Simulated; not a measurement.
Starting geometry of a relaxation of a model of amorphous Ti20O35, as a relaxation without the moments of this run left it. It is a model cell: composition and starting density were chosen by hand, and all elements were melted together. Formal charges leave 10 electrons over.

```
Ti4O7
1.0
    8.82845     0.00000     0.00000
    0.00000     8.82845     0.00000
    0.00000     0.00000     8.82845
Ti O
20 35
Cartesian
  0.75540   3.42382   8.42334
  5.03000   8.49633   1.39284
  1.95026   8.43467   1.89097
  3.78694   5.48898   0.76213
  6.23640   6.77205   6.72237
  3.62971   1.12768   3.65734
  8.12575   4.76104   5.12842
  0.50713   6.58971   7.11185
  0.55909   7.72977   4.27580
  8.02694   0.22771   8.13400
  6.74802   1.38270   3.92556
  5.34331   3.55500   5.78067
  2.40391   4.69786   4.22625
  1.97913   0.37672   7.84933
  6.43201   2.91179   0.49427
  7.77183   6.17238   1.57454
  8.29382   3.53514   2.71957
  2.90304   3.26653   1.73578
  5.28458   1.02903   7.11180
  3.50001   6.32007   6.41092
  3.46158   7.39805   1.40396
  7.08065   3.12314   4.69127
  0.78611   3.78451   4.26050
  6.67519   8.68288   6.71136
  3.43057   1.24534   1.67347
  2.11163   0.03674   3.84666
  8.12422   0.26792   4.08658
  3.20988   2.90574   3.67118
  0.34878   4.68117   6.96425
  3.69062   4.50541   5.71331
  4.86363   7.10425   5.51865
  0.52074   8.71112   6.75706
  0.49943   7.13550   2.38791
  7.96835   6.96998   8.42153
  1.90317   6.45259   5.20839
  0.99679   2.97662   1.62514
  8.00303   2.20194   8.27329
  7.66647   5.31029   3.30920
  5.96809   0.82382   0.18432
  4.86336   3.89827   1.04900
  6.92816   2.23224   2.21903
  2.18729   7.00893   7.75057
  1.85164   2.19289   7.65157
  6.17405   7.05170   1.54539
  5.46047   2.90493   7.48467
  5.05992   1.62931   5.17429
  8.13216   6.70488   5.55602
  7.72079   4.41534   0.81104
  5.32065   0.25055   3.12278
  6.51520   4.94215   6.24155
  2.99572   5.15477   2.55154
  2.35420   4.51799   0.10386
  4.78942   6.21869   7.92795
  3.79149   0.17328   7.45409
  0.75832   0.21214   0.54503
```

Level of theory: PBE, scalar-relativistic without spin-orbit coupling (plane waves to 420 eV, PAW). Sampling: the zone centre alone; Fermi-Dirac width 0.01 eV; collinear spin, started from moments on atoms (at the end a net moment of 0.0 μB, with unpaired spins of both signs, a broken-symmetry state; no other order was tried). One k-point is coarse where levels lie close to the Fermi energy, as here: forces can move by some tenths of an eV/Å on a denser mesh. The cell may change its volume, not its shape.

Bonds are counted up to Ti-Ti 3.12 Å, Ti-O 2.68 Å, O-O 1.58 Å. Two cations that share two anions don't count as bonded, nor two that share one unless they lie closer than Ti-Ti 3.04 Å.

Question: What does the relaxation do?

Answer: The energy falls by 1 meV/atom in 10 steps, and the largest force component goes from 0.07 to 0.021 eV/Å. The run converged. The volume changes by +0.3 %, to 690.0 Å³ (the energy change holds a step of up to some meV/atom where a fresh plane-wave basis is taken at the new cell). Stress components of up to 1.4 GPa stay. Mean coordination at one set of cut-offs (metal atoms count anions alone where O, N, F or Cl are present): Ti 5.45 to 5.45, O 3.11 to 3.11.

Question: How do the atoms move (Å, apart from the cell's own change and a common shift)?

Answer: 
```tsv
atom	dx	dy	dz
O55	0.09	0.01	-0.02
O33	-0.06	0.06	0.04
O43	-0.04	0.01	-0.08
O34	0.07	0.00	0.04
O54	-0.01	0.04	0.07
Ti9	0.00	0.06	0.04
Ti3	0.02	-0.02	0.07
O27	0.01	0.05	0.05
Ti5	-0.04	0.00	-0.04
O26	0.02	-0.01	0.06
O32	0.01	-0.04	-0.04
Ti14	-0.03	0.02	-0.04
O28	-0.03	-0.03	-0.03
O25	0.01	0.01	-0.05
Ti20	-0.03	-0.03	-0.03
Ti16	-0.03	0.03	0.03
O35	-0.02	-0.04	-0.03
Ti2	-0.05	0.02	0.01
O24	-0.01	-0.02	0.05
O52	0.03	-0.03	-0.02
Ti4	0.02	0.00	-0.04
O21	-0.03	-0.02	-0.01
O51	0.03	-0.03	-0.02
O42	0.00	-0.02	-0.04
O31	-0.04	0.01	-0.02
Ti13	0.02	-0.02	-0.03
Ti18	0.01	-0.03	-0.02
Ti6	0.02	-0.03	-0.02
O30	0.00	-0.03	-0.02
Ti10	0.00	0.00	0.04
O44	-0.03	0.00	-0.02
O53	-0.01	-0.01	-0.03
O48	0.01	0.02	0.03
O49	0.03	0.02	-0.01
O37	0.03	0.00	0.01
O39	0.02	0.01	0.02
O45	0.03	0.00	0.01
Ti19	0.00	0.00	0.03
Ti8	-0.02	0.00	0.01
O41	0.02	0.01	0.01
Ti11	0.00	0.02	0.01
Ti17	0.00	0.02	-0.01
O36	0.01	0.02	-0.01
O46	0.01	-0.01	0.02
O23	0.00	0.01	-0.01
O38	0.00	0.01	0.01
O22	0.00	0.01	0.01
O40	0.02	0.00	0.00
Ti12	0.01	-0.01	0.01
O47	-0.01	0.00	0.00
Ti15	0.00	-0.01	0.01
Ti1	0.00	0.00	-0.01
O50	0.00	0.00	0.01
O29	0.00	0.00	0.01
Ti7	0.00	0.00	0.00
```
